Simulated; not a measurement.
Hypothetical P6_3/mmc GeS2, element substitutions

Start from GeS2 in the 2H-MoS2 type structure (space group P6_3/mmc, No. 194; a = 3.427 Å, c = 10.622 Å; a hypothetical phase, not in the database extracts checked; layered, stacked along the Cartesian z axis).

Each row replaces one element on all its sites; cell and atoms are relaxed.

Computed with an electronic-structure code, PBE-D3(BJ), PAW, cutoff 420 eV, no spin-orbit coupling.

```csv
change,lattice parameter a,c/a ratio,band gap
base,3.427 Å,3.099,zero
S → Se,___,___,zero
Ge → Re,3.108 Å,3.851,zero
S → I,4.078 Å,___,___
```

**Question.** What belongs in the blanks?

**Answer.** 
- S → Se, lattice parameter a: 3.656 Å
- S → Se, c/a ratio: 3.016
- S → I, c/a ratio: 3.580
- S → I, band gap: 1.43 eV

Spin-orbit coupling, missing from the scalar runs, can matter with I. Stability against distortions was not tested. As relaxed here, GeSe2, ReS2 and GeI2 are hypothetical phases, not in the database extracts checked. The final runs are not spin-polarised. ReS2 changed its c/a ratio markedly on relaxing but kept the parent's space group and structure type; real ReS2 has a distorted layered structure and is a semiconductor, so the zero gap belongs to the undistorted phase. ReS2 has a high density of states at the Fermi level and may be magnetic at this level.
